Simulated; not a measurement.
A calculation on Al4C3 (R-3m, No. 166) returned lattice constant a 3.355 Å, lattice parameter c 25.124 Å.

Question: Which level of theory produced these numbers?
A) r²SCAN+rVV10
B) HSE06
C) LDA
D) PBE

Answer: D, PBE

The others give: HSE06 3.332 Å, 24.933 Å; LDA 3.312 Å, 24.772 Å; r²SCAN+rVV10 3.334 Å, 24.924 Å.

Unless a cell is named, each level is at its own relaxed cell (HSE06 11.41, LDA 11.20, PBE 11.66, r²SCAN+rVV10 11.42 Å³/atom).

The program's density-functional and Hartree–Fock values are scalar-relativistic unless marked +SOC, with PAW data made under PBE.
